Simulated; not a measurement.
rock salt SrTe, (110) cell, on its own PBE lattice.

```
CELL_PARAMETERS angstrom
      4.75176     0.00000     0.00000
      0.00000     6.72000     0.00000
      0.00000     0.00000     4.75176
ATOMIC_POSITIONS crystal
  Sr 0.00000 0.00000 0.00000
  Te 0.00000 0.50000 0.00000
  Sr 0.50000 0.50000 0.50000
  Te 0.50000 0.00000 0.50000
```

Levels used, each named beside its values: PBE (plane waves to 420 eV, PAW); r2SCAN (plane waves to 500 eV, PAW); PBE with spin-orbit coupling (plane waves to 420 eV, PAW); HSE06 (plane waves to 420 eV, PAW); HSE06 with spin-orbit coupling (plane waves to 420 eV, PAW). Geometries and values that name no level are of the first. Values not marked SOC have no spin–orbit coupling. Its k-point mesh 7×5×7, Fermi–Dirac width 0.01 eV. HSE06 ran on meshes of its own (4×3×4); its edges and gaps are taken over the mesh and over extra points off it, mostly where PBE has its edges.

All levels ran on one geometry.

| level | mesh | gap (eV) | valence edge over the mean potential (eV) | conduction edge (eV) |
|---|---|---|---|---|
| PBE | 7×5×7 | 1.79 | 2.03 | 3.82 |
| r2SCAN | 7×5×7 | 2.19 | 1.80 | 3.99 |
| HSE06 | 4×3×4 | 2.51 | 1.54 | 4.04 |
| PBE+SOC | 7×5×7 | 1.51 | 2.31 | 3.82 |
| HSE06+SOC | 4×3×4 | 2.21 | 1.84 | 4.04 |
